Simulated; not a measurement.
By hand: energy of the reaction between neutral defects in Al (fcc, Fm-3m)

Subject: the energy of the reaction between neutral defects in Al (fcc, Fm-3m). Reaction: cell B + cell C → cell A + 8 Al (fcc). Negative: the products are lower in energy.

A: a supercell of 8 sites of Al (fcc, Fm-3m) with one empty Al site amid 12 Al; H off the lattice sites (4 Al at 2.05 Å); the closest two of these centres are 1.6 Å apart; spin state with PBE: run without spin.

B: a supercell of 8 sites of Al (fcc, Fm-3m) with H off the lattice sites (6 Al at 2.04 Å); spin state with PBE: run without spin.

C: a supercell of 8 sites of Al (fcc, Fm-3m) with one empty Al site amid 12 Al; spin state with PBE: run without spin.

The program with PAW potentials; structures come from PBE relaxations, nuclei static, no net charge. With only 8 sites per cell, each defect lies close to its periodic images and has little room to relax, so the energies hold for these dense arrays of defects and can differ clearly from those of isolated ones. The program runs with its PAW set soft_1. Other levels take these structures. The lattices are those relaxed with PBE, so at other levels the solids can be strained, which adds to the spread. A dispersion term (D3(BJ), or D4 for r2SCAN) was computed beside these levels and is taken off wherever the name lacks it. Space groups of crystals are read within 0.01 Å. Cell A has symmetry I4mm within 0.02 Å and got no random move, so less symmetric positions, which may lie lower, weren't tried. Cell B has symmetry Fm-3m within 0.02 Å and got no random move, so less symmetric positions, which may lie lower, weren't tried. Cell C has symmetry Fm-3m within 0.02 Å and got no random move, so less symmetric positions, which may lie lower, weren't tried.

Total energies of the cells in eV, at zero smearing width. They compare only within one column; the weights balance every element.

```csv
cell,atoms,weight,r2SCAN,r2SCAN+D4
A: Al:H_i + V_Al,8,+1,-3797.29301,-3798.07445
B: Al:H_i,9,−1,-4338.31732,-4339.31503
C: Al:V_Al,7,−1,-3781.95232,-3782.68656
Al (fcc),8,+1,-4323.25585,-4324.20366
```

r2SCAN: (-3797.29301) − (-4338.31732) − (-3781.95232) + (-4323.25585) = -0.279 eV.

r2SCAN+D4: (-3798.07445) − (-4339.31503) − (-3782.68656) + (-4324.20366) = -0.277 eV.

What follows from the r2SCAN value: Per mole of the reaction as written, -0.279 eV × 96.485 = -26.9 kJ.
